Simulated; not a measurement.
Results of r²SCAN (plane waves, PAW) for rock-salt PrN.

Settings: plane-wave cutoff 500 eV, 14×14×14 k mesh, Fermi–Dirac smearing 0.05 eV, spin-polarised with parallel moments, scalar-relativistic PAW data made under PBE.

Computed at the level's own relaxed cell.

Give the computed equilibrium volume per atom and lattice parameter a.


- equilibrium volume per atom: 16.58 Å³/atom
- lattice parameter a: 5.100 Å

Note: the magnetic order was assumed, not searched for or taken from measurement; the 4f shell is treated without U or exact exchange, so its levels and filling can be wrong.

Spin–orbit coupling is not included.

Computed values are for the static lattice.
